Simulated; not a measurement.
# rhombohedral Bi (0 0 1) on silicon (1 1 1) (film strained to the substrate, faces as cut)

A periodic stack without vacuum, rhombohedral Bi (0 0 1) on silicon (1 1 1) (film strained to the substrate, faces as cut): substrate slab Si40, film Bi18, surface cells [[0, -2], [2, -2]] and [[2, 1], [1, 2]], film strained by -2.5 and -2.5 %, faces Si/Si and Bi/Bi as cut (like faces can put a slab off its formula).

The start was prepared with a machine-learned potential, and the result is one local minimum, with the in-plane cell held and forces under 0.04 eV/Å; the film can end far from its bulk form.

These are PBE (plane waves to 420 eV, PAW) values and carry that method's errors. Scalar-relativistic, without spin–orbit coupling; the runs are not spin-polarised. Its k-point mesh 4×4×1, Fermi–Dirac width 0.05 eV.

| Quantity | Result |
|---|---|
| interface area | 51.8 Å² |
| period | 28.45 Å |
| gaps between the outermost planes at the two interfaces | 2.30 and 2.30 Å |
| Bi–Si contacts across the interfaces within 1.22 times the sum of covalent radii | 6, mean 2.79 Å |
| hole barrier (PBE) | 0.10 eV |
| electron barrier (PBE) | 0.51 eV |

```xyz
58
Lattice="7.7347 0.0012 0.1263 3.8685 6.6987 -0.0679 -0.5025 0.5608 28.4355" Properties=species:S:1:pos:R:3 pbc="T T T"
Si     8.5876     6.3115     1.8777
Si     4.6838     6.3280     1.8161
Si     6.6833     2.9796     1.9266
Si     2.7690     2.9133     1.8339
Si     8.5804     1.8168     1.0696
Si     4.7771     1.8358     1.1337
Si    10.5121     5.1349     1.1658
Si     6.6408     5.2162     1.1038
Si     4.6565     4.1359     5.0113
Si     8.5656     4.1405     5.0873
Si     2.7130     0.7594     5.0532
Si     6.5812     0.8188     5.1182
Si     8.5466     6.3571     4.2524
Si     4.6356     6.3567     4.1900
Si     6.6324     3.0447     4.2971
Si     2.7548     2.9655     4.2138
Si     8.4782     1.9656     8.2871
Si     4.5931     1.9671     8.2172
Si    10.4231     5.3339     8.2487
Si     6.5530     5.2991     8.1825
Si     4.6218     4.1830     7.3832
Si     8.5116     4.1838     7.4557
Si     2.6808     0.8190     7.4222
Si     6.5492     0.8514     7.4858
Si     8.4275     6.4959    11.3495
Si     4.6038     6.4875    11.2944
Si     6.4691     3.1114    11.3857
Si     2.6047     3.1832    11.3109
Si     8.4369     2.0102    10.6592
Si     4.5386     2.0141    10.5853
Si    10.3910     5.3948    10.6156
Si     6.5239     5.3332    10.5522
Si     4.5012     4.3126    14.6038
Si     8.3294     4.3248    14.5343
Si     2.5969     1.0213    14.5033
Si     6.4728     0.9388    14.5681
Si     8.3913     6.5449    13.7243
Si     4.5579     6.5107    13.6733
Si     6.4179     3.1779    13.7603
Si     2.5873     3.2327    13.6826
Bi     0.4951     2.3086    24.6839
Bi     4.3634     4.6223    25.4627
Bi     8.2285     6.8505    25.3819
Bi     3.1593     6.6466    22.8954
Bi     3.1247     2.4190    22.9407
Bi     6.8610     4.5441    23.0199
Bi     7.0334    -0.1538    17.0701
Bi     3.2845     2.2335    16.9241
Bi     6.9728     4.5009    16.9696
Bi     5.6372     6.9777    27.0627
Bi     5.6967     2.3470    27.1642
Bi     1.6422     4.5920    26.9988
Bi     1.7740     0.1053    21.1023
Bi     5.8550     2.2922    21.1384
Bi     9.5004     4.4101    21.1146
Bi     8.3157     2.2277    18.6338
Bi     4.4423     4.4314    19.3120
Bi     4.4433     0.0085    18.7301
```
